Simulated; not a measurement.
Step 1 of the relaxation of Mg interstitial in Cu2Mg (Fd-3m), charge 0: positions (Å) and forces (eV/Å). The numbers are results of PBE, PAW (plane waves to 420 eV), not measurements. 5×5×5 Γ-centred k-points, no spin polarisation. The relaxation began from host sites. No random moves were made, so the site's symmetry is held. Other starts of this defect can end lower.

```
49
Lattice="0.0000 7.0427 7.0427 7.0427 0.0000 7.0427 7.0427 7.0427 0.0000" Properties=species:S:1:pos:R:3:forces:R:3 pbc="T T T"
Mg     3.5214     3.5214     3.5214   -7.4391    0.6877    7.4370
Mg     5.2820     5.2820     5.2820   -0.0224   -0.0058    0.0071
Cu     2.6410     0.8803     2.6410    0.1255    0.1123    0.0017
Cu     0.8803     0.8803     0.8803   -0.0131   -0.0075   -0.0141
Cu     0.8803     2.6410     2.6410   -0.0724    0.0049    0.0189
Cu     2.6410     2.6410     0.8803   -0.0046   -0.0372    0.1168
Mg     7.0427     7.0427     3.5214    0.0344    0.0698    0.0058
Mg     8.8034     8.8034     5.2820   -0.0163   -0.0071    0.0163
Cu     6.1624     4.4017     2.6410    9.2609    6.6595    2.5302
Cu     4.4017     4.4017     0.8803   -2.5291    6.6504   -9.2508
Cu     4.4017     6.1624     2.6410   -0.1033   -0.0383    0.1033
Cu     6.1624     6.1624     0.8803    0.0733    0.0990   -0.0733
Mg     7.0427     3.5214     7.0427    0.0151   -0.0262   -0.0151
Mg     8.8034     5.2820     8.8034   -0.0070   -0.0058    0.0224
Cu     6.1624     0.8803     6.1624    0.0141   -0.0075    0.0131
Cu     4.4017     0.8803     4.4017   -0.0017    0.1123   -0.1256
Cu     4.4017     2.6410     6.1624   -0.0189    0.0049    0.0724
Cu     6.1624     2.6410     4.4017   -0.1165   -0.0374    0.0052
Mg    10.5641     7.0427     7.0427   -0.0058    0.0697   -0.0344
Mg    12.3248     8.8034     8.8034   -0.0044   -0.0177    0.0044
Cu     9.6837     4.4017     6.1624   -0.0937    0.0405   -0.1054
Cu     7.9231     4.4017     4.4017    0.1054    0.0405    0.0937
Cu     7.9231     6.1624     6.1624   -0.0067    0.0029    0.0067
Cu     9.6837     6.1624     4.4017    0.0016   -0.0007   -0.0016
Mg     3.5214     7.0427     7.0427   -0.0059   -0.0144   -0.0128
Mg     5.2820     8.8034     8.8034    2.9274   -9.6991   -2.9295
Cu     2.6410     4.4017     6.1624   -0.0185   -0.0081   -0.0043
Cu     0.8803     4.4017     4.4017    0.0044   -0.0081    0.0185
Cu     0.8803     6.1624     6.1624    0.0083   -0.0187   -0.0083
Cu     2.6410     6.1624     4.4017   -0.0310   -0.0021    0.0310
Mg     7.0427    10.5641     7.0427    0.0477   -0.0351   -0.0478
Mg     8.8034    12.3248     8.8034    0.0692    0.0428   -0.0024
Cu     6.1624     7.9231     6.1624    0.0108   -0.0332   -0.0027
Cu     4.4017     7.9231     4.4017    0.0072    0.0237    0.0003
Cu     4.4017     9.6837     6.1624    0.0630   -0.0455    0.0250
Cu     6.1624     9.6837     4.4017    0.0058    0.0123   -0.0027
Mg     7.0427     7.0427    10.5641    0.0128   -0.0144    0.0059
Mg     8.8034     8.8034    12.3248   -0.0144    0.0092    0.0145
Cu     6.1624     4.4017     9.6837    0.0062   -0.0074   -0.0062
Cu     4.4017     4.4017     7.9231    0.0062   -0.0074   -0.0062
Cu     4.4017     6.1624     9.6837    0.0095   -0.0539   -0.0095
Cu     6.1624     6.1624     7.9231   -0.0012    0.0170    0.0012
Mg    10.5641    10.5641    10.5641   -0.0059    0.0000    0.0059
Mg    12.3248    12.3248    12.3248    0.0024    0.0428   -0.0691
Cu     9.6837     7.9231     9.6837   -0.0003    0.0237   -0.0072
Cu     7.9231     7.9231     7.9231    0.0027   -0.0332   -0.0108
Cu     7.9231     9.6837     9.6837   -0.0250   -0.0456   -0.0630
Cu     9.6837     9.6837     7.9231    0.0027    0.0123   -0.0058
Mg     4.7838     3.4048     2.2593   -2.2592   -4.5207    2.2513
```

The cell's energy here lies 11.19 eV above the relaxed end, reached after 7 steps.
